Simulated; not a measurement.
# Response to strain in ZnSnP2

The parent structure is ZnSnP$_{2}$ in the chalcopyrite structure (space group I-42d, No. 122; a = 5.622 Å, c = 11.282 Å). Axes: x, y, z lie along a, b, c of the conventional cell.

Strains are applied to the cell and any free atomic positions relax; under biaxial strain the out-of-plane vector relaxes too; under stress the whole cell relaxes.

Computed with Kohn–Sham DFT with the PBEsol functional, run with PAW and 420 eV plane waves, no SOC, earlier PAW set.

Notes on the quantities. energy relative to the base: free energy F; pressure: mean of the normal stresses, compression positive.

```json
[
 {"change": "base", "band gap": "0.79 eV", "energy relative to the base": "0 meV/atom", "pressure": "0.00 GPa", "shortest interatomic distance": "2.360 Å", "electron mass": "0.070 mₑ along c, 0.065 mₑ across (at Γ)"},
 {"change": "biaxial strain −3.11 %, plane normal [001], relaxed out of plane", "band gap": "0.78 eV", "energy relative to the base": "+16 meV/atom", "pressure": "2.51 GPa", "shortest interatomic distance": "2.332 Å", "electron mass": "0.094 mₑ out of plane, 0.068 mₑ in plane (at Γ)"},
 {"change": "biaxial strain +4.05 %, plane normal [001], relaxed out of plane", "band gap": "0.40 eV", "energy relative to the base": "+23 meV/atom", "pressure": "-2.56 GPa", "shortest interatomic distance": "2.401 Å", "electron mass": "0.039 mₑ out of plane, 0.059 mₑ in plane (at Γ)"},
 {"change": "isotropic strain −3.56 %", "band gap": "0.95 eV", "energy relative to the base": "+66 meV/atom", "pressure": "10.17 GPa", "shortest interatomic distance": "2.265 Å", "electron mass": "–"},
 {"change": "uniaxial strain ε_zz = −0.45 %", "band gap": "0.81 eV", "energy relative to the base": "+0.2 meV/atom", "pressure": "0.34 GPa", "shortest interatomic distance": "2.357 Å", "electron mass": "0.071 mₑ along z, 0.067 mₑ across (at Γ)"},
 {"change": "uniaxial stress, 0.5 GPa tension along z", "band gap": "0.76 eV", "energy relative to the base": "+0.2 meV/atom", "pressure": "–", "shortest interatomic distance": "2.362 Å", "electron mass": "0.071 mₑ along z, 0.063 mₑ across (at Γ)"},
 {"change": "tensor shear ε_xz = +0.71 %", "band gap": "0.74 eV", "energy relative to the base": "+0.8 meV/atom", "pressure": "0.00 GPa", "shortest interatomic distance": "2.356 Å", "electron mass": "0.070 mₑ along z, 0.065 mₑ across (at Γ)"},
 {"change": "tensor shear ε_xy = +3.50 %", "band gap": "0.42 eV", "energy relative to the base": "+18 meV/atom", "pressure": "0.10 GPa", "shortest interatomic distance": "2.342 Å", "electron mass": "0.067 mₑ along z, 0.058 mₑ across (at Γ)"}
]
```

Masses are band curvatures over ±0.01 Å⁻¹ around the edge. Stability under load was not tested beyond the relaxation.
